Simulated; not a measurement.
Model: Si(100) 2x1 dimer surface, one row of 4 dimers, 5 layers, bottom layer H-capped and fixed, every top atom capped by H; cell 7.7 x 15.3 Å; two neighbouring H replaced by OH; about 5 Å thick over the host's atoms, 24 atoms held; the lower dihydride is canted and the layers over it are shifted sideways by a few tenths of an Å, alike in all states. All values below come from PBE-D3(BJ) (plane waves to 420 eV, PAW). Sampling: 2x1x1 k points. Some slab states were started with spin and the others were run without it. A thicker slab, a larger cell or a denser mesh can move such energies by a tenth of an eV or more. No zero-point or entropy terms are included. Each state was relaxed from one prepared geometry.

One B2H6 a cell is brought to Si(100)-2x1:H with two OH. Relaxed result near the molecule:

```csv
atom,x (Å),y (Å),z (Å)
H(60),8.821,12.131,8.996
H(61),4.600,12.144,9.000
O(62),4.869,8.145,9.117
H(63),4.700,8.856,9.759
O(64),8.787,8.305,9.226
H(65),7.861,8.036,9.345
B(a0),6.242,10.318,11.203
B(a1),7.247,11.748,11.148
H(a2),6.424,11.274,12.078
H(a3),7.084,10.751,10.292
H(a4),5.122,10.411,10.782
H(a5),6.662,9.290,11.647
H(a6),6.784,12.753,10.697
H(a7),8.360,11.698,11.577
```

Problem. What is the adsorption energy against the free B2H6 and the slab before, and how much of it is dispersion?

Solution. -0.23 eV (negative: bound); the D3 term gives -0.22 eV of it. Its closest contacts to the rest of the cell: H(a4)...H(63) 1.91 Å, H(a4)...H(61) 2.54 Å, B(a0)...H(63) 2.57 Å.
